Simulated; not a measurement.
Adsorption energy and surface dipole of H on the 1x1 (101) surface of anatase TiO2 (cut with top plane O), one in a 2x1 cell, started at the site 'top O', worked from the runs' numbers; total energies count from the potentials' own zero.

Level of theory: RPBE, at the PBE geometry (plane waves to 420 eV, PAW).

Slab: 37 atoms, 9.4 Å thick at the start under the adsorbate (thin: gaps and levels are the slab's own); k 3x4x1, smearing 0.01 eV, dipole-corrected; single point; no symmetry held, on the structure that PBE left; spin-polarised, ending with about 0.5 μB a cell, a value that depends on the mesh; orders that need a larger cell were not tried, no spin-orbit, no U, no dispersion correction. The slab shows no gap on its mesh.

```json
[
 {"quantity": "slab with the adsorbate", "value": "-43773.162 eV"},
 {"quantity": "clean slab, same cell and mesh", "value": "-43757.536 eV"},
 {"quantity": "reference, ½ H2(g)", "value": "-16.036 eV"},
 {"quantity": "area of the cell", "value": "39.58 Å²"},
 {"quantity": "change of the step from the bottom to the top vacuum level", "value": "-1.024 eV"}
]
```

Question: What is the adsorption energy against this reference?

Answer: E(slab + adsorbate) − E(slab) − E(reference) = 0.41 eV, so in this state the adsorbate is less stable than in the reference, at a coverage of 2.53 a nm².

Question: What dipole does adsorption add to the slab along the outward normal (Helmholtz relation, ε₀ = 0.005526 e/(V·Å))?

Answer: p = −ε₀·A·ΔV = 0.224 e·Å = 1.08 D; its positive end points to the vacuum, which lowers the vacuum level.
